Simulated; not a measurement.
Step 1 of the relaxation of Pt vacancy in fcc Pt, charge 0: positions (Å) and forces (eV/Å). Computed with PBE, PAW (plane waves to 420 eV). 6×6×6 shifted k-points, no spin polarisation. The relaxation began from host sites. No random moves were made, so the site's symmetry is held.

```
31
Lattice="7.9400 0.0000 0.0000 0.0000 7.9400 0.0000 0.0000 0.0000 7.9400" Properties=species:S:1:pos:R:3:forces:R:3 pbc="T T T"
Pt     0.0000     1.9850     1.9850    0.0000   -0.4306   -0.4306
Pt     1.9850     0.0000     1.9850   -0.4306    0.0000   -0.4306
Pt     1.9850     1.9850     0.0000   -0.4306   -0.4306    0.0000
Pt     0.0000     0.0000     3.9700    0.0000    0.0000    0.0000
Pt     0.0000     1.9850     5.9550    0.0000   -0.4306    0.4306
Pt     1.9850     0.0000     5.9550   -0.4306    0.0000    0.4306
Pt     1.9850     1.9850     3.9700   -0.0836   -0.0836    0.0000
Pt     0.0000     3.9700     0.0000    0.0000    0.0000    0.0000
Pt     0.0000     5.9550     1.9850    0.0000    0.4306   -0.4306
Pt     1.9850     3.9700     1.9850   -0.0836    0.0000   -0.0836
Pt     1.9850     5.9550     0.0000   -0.4306    0.4306    0.0000
Pt     0.0000     3.9700     3.9700    0.0000    0.0000    0.0000
Pt     0.0000     5.9550     5.9550    0.0000    0.4306    0.4306
Pt     1.9850     3.9700     5.9550   -0.0836    0.0000    0.0836
Pt     1.9850     5.9550     3.9700   -0.0836    0.0836    0.0000
Pt     3.9700     0.0000     0.0000    0.0000    0.0000    0.0000
Pt     3.9700     1.9850     1.9850    0.0000   -0.0836   -0.0836
Pt     5.9550     0.0000     1.9850    0.4306    0.0000   -0.4306
Pt     5.9550     1.9850     0.0000    0.4306   -0.4306    0.0000
Pt     3.9700     0.0000     3.9700    0.0000    0.0000    0.0000
Pt     3.9700     1.9850     5.9550    0.0000   -0.0836    0.0836
Pt     5.9550     0.0000     5.9550    0.4306    0.0000    0.4306
Pt     5.9550     1.9850     3.9700    0.0836   -0.0836    0.0000
Pt     3.9700     3.9700     0.0000    0.0000    0.0000    0.0000
Pt     3.9700     5.9550     1.9850    0.0000    0.0836   -0.0836
Pt     5.9550     3.9700     1.9850    0.0836    0.0000   -0.0836
Pt     5.9550     5.9550     0.0000    0.4306    0.4306    0.0000
Pt     3.9700     3.9700     3.9700    0.0000    0.0000    0.0000
Pt     3.9700     5.9550     5.9550    0.0000    0.0836    0.0836
Pt     5.9550     3.9700     5.9550    0.0836    0.0000    0.0836
Pt     5.9550     5.9550     3.9700    0.0836    0.0836    0.0000
```

The cell's energy here lies 0.28 eV above the relaxed end, reached after 4 steps.
